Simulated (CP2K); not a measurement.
Several settings converged on the (100) slab of TiB2 (cut from a parent of space group no. 191; 6 atoms in the cell)

```
CELL_PARAMETERS angstrom
      3.01485     0.00000     0.00000
      0.00000     3.21385     0.00000
      0.00000     0.00000    18.35152
ATOMIC_POSITIONS crystal
  Ti 0.25000 0.00000 0.42886
  B  0.75000 0.50000 0.38144
  B  0.75000 0.50000 0.47629
  Ti 0.75000 0.00000 0.57114
  B  0.25000 0.50000 0.52371
  B  0.25000 0.50000 0.61856
```

Base method: PBE, GPW, DZVP-MOLOPT-SR-GTH basis, GTH-PBE potentials (GTH_POTENTIALS) (CP2K 2026.2).

Base settings: CUTOFF = 600 Ry; REL_CUTOFF = 60 Ry; SMEAR/METHOD = FERMI_DIRAC; ELECTRONIC_TEMPERATURE = 1160.45 K; KPOINTS/SCHEME = MONKHORST-PACK 5 5 1; XC_FUNCTIONAL = PBE; Ti/BASIS_SET = DZVP-MOLOPT-SR-GTH-q12; Ti/POTENTIAL = GTH-PBE-q12; B/BASIS_SET = DZVP-MOLOPT-SR-GTH-q3; B/POTENTIAL = GTH-PBE-q3.

Core times come from one kind of shared machine, to one figure; runs under 30 s give none.

**The vacuum**

The mesh stays at the base's, so the ladder's end is converged at best in this setting alone.

Only quantities that move along the ladder and can be compared are tabulated; forces are left out, as grid noise moves with the cell.

| vacuum between outermost atoms (Å) | free energy less the last step's (meV/atom) | core time / last (rough) |
|---|---|---|
| 3.0 | -5.56 | 0.9 |
| 5.0 | -2.72 | 0.6 |
| 7.0 | -0.15 | 0.8 |
| 10.0 | 0.01 | 0.9 |
| 14.0 | 0.01 | 0.7 |
| 20.0 | 0.02 | 1 |
| 30.0 | 0.00 | 1 |

Smallest vacuum between outermost atoms (Å) that holds the free energy within 0.5 meV/atom of the last step, with all finer ones: 7.0; the step before is off by 2.7 meV/atom.

**The k-point mesh**

Moved along: GAMMA_CENTERED.

Only quantities that move along the ladder and can be compared are tabulated.

```csv
KPOINTS/SCHEME,free energy less the last step's (meV/atom),largest difference of a force vector from the last step's (eV/Å)
MONKHORST-PACK 2 2 1,133.35,0.412
MONKHORST-PACK 3 2 1,47.90,0.134
MONKHORST-PACK 3 3 1,2.65,0.304
MONKHORST-PACK 5 5 1,-4.84,0.108
MONKHORST-PACK 6 6 1,0.25,0.043
MONKHORST-PACK 8 8 1,1.09,0.033
MONKHORST-PACK 11 10 1,-0.20,0.005
MONKHORST-PACK 24 22 1,0.00,0.000
```

Coarsest KPOINTS/SCHEME that holds the free energy within 0.5 meV/atom of the last step, with all finer ones: MONKHORST-PACK 11 10 1; the step before is off by 1.1 meV/atom.

Coarsest KPOINTS/SCHEME that holds the forces within 0.02 eV/Å of the last step, with all finer ones: MONKHORST-PACK 11 10 1; the step before is off by 0.033 eV/Å.

**The cutoff of the density grid**

The mesh stays at the base's, so the ladder's end is converged at best in this setting alone.

Only quantities that move along the ladder and can be compared are tabulated.

| CUTOFF | largest difference of a force vector from the last step's (eV/Å) | core time / last (rough) |
|---|---|---|
| 300 Ry | 0.057 | 0.3 |
| 360 Ry | 0.030 | 0.3 |
| 420 Ry | 0.011 | 0.2 |
| 510 Ry | 0.006 | 0.4 |
| 600 Ry | 0.006 | 0.2 |
| 720 Ry | 0.000 | 0.4 |
| 1200 Ry | 0.000 | 1 |

Coarsest CUTOFF that holds the forces within 0.01 eV/Å of the last step, with all finer ones: 510 Ry, at about 0.4 of the last step's time; the step before is off by 0.011 eV/Å.

On the base run: the starting cell has typed, rounded lattice constants, without a prior relaxation at this level. The slab is cut from that crystal, and its faces are unrelaxed. Its lattice was rescaled by up to half a per cent. Spin polarisation is off. Values carry the incompleteness of an atom-centred basis. In the base run, forces exceed 1 eV/Å. Without a gap this mesh is coarse (it stands for a supercell whose shortest in-plane vector is 15 Å).

Left out of this page: 1 run of the series outside the window shown, repeating another row's setting, or not comparable.
